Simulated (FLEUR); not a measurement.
Input and output of a self-consistent single point for ZrTi2 (P6/mmm, 3 atoms in the cell) (FLEUR).

Method of the run: LDA (Vosko-Wilk-Nusair), all-electron FLAPW (FLEUR), scalar-relativistic valence with spin-orbit coupling in second variation (FLEUR).

```yaml
crystal:
  lattice:
    - [4.72441, 0.00000, 0.00000]
    - [-2.36220, 4.09146, 0.00000]
    - [0.00000, 0.00000, 3.00345]
  atoms:
    - { symbol: Zr, position: [0.00000, 0.00000, 0.00000] }
    - { symbol: Ti, position: [0.66667, 0.33333, 0.50000] }
    - { symbol: Ti, position: [0.33333, 0.66667, 0.50000] }
```

Reference input (self-consistent single point, DFT, LDA (Vosko-Wilk-Nusair), all-electron FLAPW (FLEUR), scalar-relativistic valence): Kmax = 4.3 1/bohr; GmaxXC = 12.9 1/bohr; xcFunctional = vwn; jspins = 1; l_soc = F; mode = hist; fermiSmearingEnergy = 0.00367493 Htr; mesh (inpgen div1-3) = 8 8 11; inpgen gamma flag = true; Gmax = 12.9 1/bohr; numbands = 0; maxIterBroyd = 15. This run's input differs from it in these lines:

```diff
@@ -17,2 +17,3 @@
 &kpt div1=8 div2=8 div3=11 gamma=t /
+&soc 0.0 0.0 /
 &end /
@@ -30,5 +31,5 @@
       <magnetism jspins="1"/>
-      <soc l_soc="F" theta="0.0" phi="0.0" spav="F"/>
+      <soc l_soc="T" theta="0.0" phi="0.0" spav="F"/>
       <expertModes spex="0" secvar="F"/>
-      <geometryOptimization l_f="T" forcealpha="1.0" forcemix="BFGS" epsdisp="0.00001" epsforce="0.00001"/>
+      <geometryOptimization l_f="F" forcealpha="1.0" forcemix="BFGS" epsdisp="0.00001" epsforce="0.00001"/>
       <ldaU l_linMix="F" mixParam="0.05" spinf="1.0"/>
```

Log, with long lists cut:

```
 Iteration:     1   Distance:       6.26331042 me/bohr^3
 Iteration:     2   Distance:       5.61682479 me/bohr^3
 Iteration:     3   Distance:       2.84531147 me/bohr^3
 Iteration:     4   Distance:       1.73049024 me/bohr^3
 Iteration:     5   Distance:       2.82487019 me/bohr^3
   [... 9 lines left out ...]
 Iteration:    15   Distance:       0.00008867 me/bohr^3
 Iteration:    16   Distance:       0.00005383 me/bohr^3
 Iteration:    17   Distance:       0.00002849 me/bohr^3
 Iteration:    18   Distance:       0.00000783 me/bohr^3
 Run finished successfully
 Stop message:
   all done

[file out, last iteration]
             iter=     18
[...]
          total density-effective poten   -8.5511284910E+03
          total charge density-energy d   -1.9107020357E+02
 Updated energy parameters for spin:           1
[...]
 fermi energy and band-weighting factors:
   [... 11 lines left out ...]

[...]
FERMIE:
          first approx. to ef    (T=0)  :   0.359882 htr   (energy of the highest occ. eigenvalue)
          number of occ. states  (T=0)  :       2592
          first approx. to seigv (T=0)  : -39.728722 htr
          sum of weights of occ. states :  36.002841
          sum of semicore charge        :   0.000000 e
FERHIS:  Fermi-Energy by histogram:
          bandgap                     :   0.000000 htr
   [... lines left out ...]
          charge neutrality (T=0)     :   0.005682    (zero if the highest occ. eigenvalue is "entirely" occupied)
     EF_NEWTON:  Adjust Fermi-Energy by Newton-Method.
 Direct bandgap for spin            1 :    2.4915600560628248E-003  Htr
 ---->    free energy=                     -5299.3555769576 htr
   [... lines left out ...]
 TOTAL FORCE FOR ATOM TYPE=  2  X= -4.464   Y=  2.577   Z=  2.838
                       FX_TOT= 0.000000 FY_TOT= 0.000000 FZ_TOT= 0.000000
No new postions, force convergence required= 0.00001; max force distance= 0.00000
---->    distance of charge densities for spin  1                 it=   18:     0.000008 me/bohr**3
GENERALIZED ANDERSON MIXING: alpha=   0.05000 History-length=3
     ******* it= 18  is completed********
```

The run converged in 18 iterations. 

The starting cell comes from a database of computed structures (which also holds hypothetical and non-ambient phases and stackings), without a prior relaxation at this level. Values depend on the basis (sphere radii, cutoffs, local orbitals), which need not be converged. The log's line on a gap gives a spacing of levels on this mesh, which the program prints for metals too.

Cost on one core of a shared machine: roughly 3 min.
